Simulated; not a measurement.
Carrier properties of SiC (Imm2)

Here is the system:

```
CELL_PARAMETERS angstrom
     -0.02332     2.18819     2.22969
      2.18819    -0.02332     2.22969
      2.16487     2.16487     0.00000
ATOMIC_POSITIONS crystal
  Si 0.99909 0.99909 0.00091
  C  0.25091 0.25091 0.24909
```

All values below come from r2SCAN with spin-orbit coupling, rigid bands (plane waves, PAW). Condition of this run: biaxial stress in (110) of -10 GPa (compression positive) (the target of the relaxation). Geometry: cell and atoms relaxed with PBEsol, then loaded as said.

- band gap = 1.53 eV
- electron conductivity mass (300 K, dilute) = 0.34 (x), 0.34 (y), 0.24 (z) mₑ
- hole conductivity mass (300 K, dilute) = 0.49 (x), 0.49 (y), 0.70 (z) mₑ (from the diagonal of the conductivity tensor; its xy element is nearly as large as xx, so holes are far lighter along [110], the normal of the stressed plane, than along [1-10])
- effective density of states N_c (300 K) = 9.7e18 cm⁻³
- effective density of states N_v (300 K) = 3.3e19 cm⁻³
- density-of-states mass, electrons = 0.53 mₑ
- density-of-states mass, holes = 1.20 mₑ
- Seebeck coefficient, n-type 1e19 cm⁻³, 300 K = -219 μV/K
- best n-type power factor at 300 K for τ = 10 fs (best axis; densities from 1e16 to 1e21 cm⁻³ tried, whether or not they can be reached) = 6.5 μW/(cm·K²) at 3e19 cm⁻³
- Seebeck coefficient, p-type 1e19 cm⁻³, 300 K = 322 μV/K

Rigid bands; masses and Seebeck coefficients take one relaxation time τ for all states and one kind of carrier; polarons and phonon drag are left out. Geometry: cell and atoms relaxed with PBEsol.
